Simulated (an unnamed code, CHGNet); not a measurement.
For HgBr (I4/mmm, No. 139), the machine-learned potential CHGNet-r²SCAN (trained on r²SCAN data) gives:

* **equilibrium lattice constant a**: 4.716 Å
* **c axis length**: 11.433 Å

What does r²SCAN+rVV10 (plane waves, PAW; the unnamed code) give for the same quantities?


- lattice constant a: 4.607 Å (falls by 2.3 %)
- lattice parameter c: 11.261 Å (shrinks by 1.5 %)

Changes are worked out from the printed values.

Unless a cell is named, each level is at its own relaxed cell (CHGNet-r²SCAN 31.78, r²SCAN+rVV10 29.87 Å³/atom).

Levels without +SOC leave out spin–orbit coupling, which shifts energies and cells of such heavy elements.

The unnamed code's density-functional and Hartree–Fock values are scalar-relativistic unless marked +SOC, with PAW data made under PBE.
